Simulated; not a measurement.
Be2C (antifluorite type), cell Be64C32, at 100 K and a fixed volume of 6.81 Å³/atom (total pressure 0.0 GPa in the classical run, on this k-sampling). These are PBE (plane waves, PAW) values and carry that method's errors. k-points: Γ only. The nuclei were sampled twice by Langevin dynamics: as classical particles (3.0 ps), and as quantum particles by path-integral MD with a ring of 15 beads (0.5 ps). The classical run's thermal shifts were scaled from its mean of 100 K to the target. k_BT = 8.6 meV.

With classical nuclei:

```json
{
 "kinetic energy of the nuclei (meV/atom)": "13",
 "potential energy above the static lattice (meV/atom)": "13",
 "pressure above the static lattice's (GPa)": "0.81 ± 0.01",
 "U_iso of Be (mean-square displacement along one axis)": "0.0010 Å²",
 "U_iso of C (mean-square displacement along one axis)": "0.0006 Å²",
 "Be-Be bond: mean and spread (Å)": "2.171, 0.035",
 "Be-C bond: mean and spread (Å)": "1.880, 0.037",
 "shift of the gap at the cell's Γ point from the static lattice (meV)": "-80"
}
```

Problem. What do these quantities become with quantum nuclei?

Solution. 
```
Quantity                                                                     Value
--------------------------------------------------------------------  ------------
kinetic energy of the nuclei (meV/atom)                                         56
potential energy above the static lattice (meV/atom)                            56
pressure above the static lattice's (GPa)                              3.40 ± 0.01
U_iso of Be (mean-square displacement along one axis)                    0.0034 Å²
U_iso of C (mean-square displacement along one axis)                     0.0024 Å²
Be-Be bond: mean and spread (Å)                                       2.173, 0.076
Be-C bond: mean and spread (Å)                                        1.882, 0.073
shift of the gap at the cell's Γ point from the static lattice (meV)          -230
```
